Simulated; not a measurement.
# Quick settings and what they miss: GaAs (F-43m, 2 atoms in the cell)

Self-consistent single point.

```
CELL_PARAMETERS angstrom
      0.00000     2.89723     2.89723
      2.89723     0.00000     2.89723
      2.89723     2.89723     0.00000
ATOMIC_POSITIONS crystal
  Ga 0.00000 0.00000 0.00000
  As 0.25000 0.25000 0.25000
```

Method of the run: revPBE, harder PAW files (source: dft) made with PBE (plane waves).

Base settings: basis.ecutwfc = 1020 eV; kpoints.mp_grid.grid = 7 7 7; hamiltonian.xc = revpbe; hamiltonian.pseudopotentials = {kind: paw, source: dft}; scf.occupations.method = fermi_dirac; scf.occupations.width = 0.1 eV.

Tight run (finer mesh or higher cutoff; not a proven limit): basis.ecutwfc: 1020 eV → 1430 eV; kpoints.mp_grid.grid: 7 7 7 → 10 10 10; scf.convergence.dr2_threshold: default (1e-07 eV) → 1e-09 eV. It gave pressure -0.17 GPa.

Quick runs, as changes from the base:
- A: the base itself
- B: basis.ecutwfc: 1020 eV → 815 eV; kpoints.mp_grid.grid: 7 7 7 → 6 6 6; scf.occupations.width: 0.1 eV → 0.136 eV; scf.convergence.dr2_threshold: default (1e-07 eV) → 0.001 eV
- C: basis.ecutwfc: 1020 eV → 510 eV; kpoints.mp_grid.grid: 7 7 7 → 4 4 4; scf.convergence.dr2_threshold: default (1e-07 eV) → 0.0001 eV
- D: basis.ecutwfc: 1020 eV → 715 eV; kpoints.mp_grid.grid: 7 7 7 → 8 8 8; hamiltonian.xc: revpbe → lda [LDA (PW92)]

Energies are extrapolated to zero smearing width, which holds to low order in the width alone.

Dashes: energy of D, another energy zero.

† marks runs with another functional, U, potentials or spin treatment: their distance from the tight run is not a convergence error alone.

The count of work is k-points × plane waves × bands × iterations; it is no time. 

Pressures in the table are the program's without its Pulay estimate, at a fixed set of plane waves; the tight run's value above holds the estimate.

The starting cell comes from a database of computed structures (which also holds hypothetical and non-ambient phases and stackings), without a prior relaxation at this level. Its lattice was rescaled by a random factor within 2.5 % of one. A gap is left out here, as mesh or smearing make it unsure.

| run | energy less tight (meV/atom) | pressure less tight (GPa) | count of work / tight |
|---|---|---|---|
| A | 4.9 | 0.03 | 0.20 |
| B | 26.7 | -1.29 | 0.084 |
| C | 8266.1 | -340.40 | 0.028 |
| D† | – | -16.84 | 0.17 |

Among the runs at the tight run's level, the energy misses run from 4.9 to 8266.1 meV/atom.

Left out of this page: 1 run of the series with a known weakness of the program; 1 run of the series unsound by tests on forces, stress, charge or solver warnings.

Keys are those of the program.
